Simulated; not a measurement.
**PbZrO3, pressure series**

Base system: PbZrO$_{3}$ in the cubic perovskite structure (space group Pm-3m, No. 221; a cell from a computed database, its experimental status unchecked).

```
CELL_PARAMETERS angstrom
      4.14129     0.00000     0.00000
      0.00000     4.14129     0.00000
      0.00000     0.00000     4.14129
ATOMIC_POSITIONS crystal
  Zr 0.00000 0.00000 0.00000
  Pb 0.50000 0.50000 0.50000
  O  0.50000 0.00000 0.00000
  O  0.00000 0.50000 0.00000
  O  0.00000 0.00000 0.50000
```

Cell and atoms are relaxed at each pressure.

Levels (PAW): PBEsol (420 eV, scalar-relativistic without spin-orbit coupling); HSE06 (420 eV, scalar-relativistic without spin-orbit coupling).

Band gaps by level, all at the geometries relaxed with PBEsol:

```
case               PBEsol       HSE06
----------------  -------  ----------
base              2.34 eV     3.48 eV
pressure −2 GPa   2.30 eV     3.48 eV
pressure −1 GPa   2.32 eV     3.48 eV
pressure 0.7 GPa  2.35 eV     3.48 eV
pressure 3 GPa    2.36 eV     3.49 eV
pressure 5 GPa    2.37 eV     3.48 eV
pressure 7.5 GPa  2.37 eV     3.48 eV
pressure 10 GPa   2.37 eV     3.48 eV
```

The HSE06 gap hardly changes over this pressure range, while the PBEsol gap rises slightly, from 2.30 to 2.37 eV.

Single points use the geometry relaxed with PBEsol. HSE06 was sampled on its mesh, a few special points and the semilocal edge points, so its gap is an upper bound. Spin-orbit coupling, missing from the scalar runs, can matter with Pb. Load acts through the strain it causes; cell and atoms are relaxed under it. Stability against distortions was not tested. No other phases were tried under pressure. Many cubic perovskites are stable only at high temperature; tilts and polar distortions were not tested.
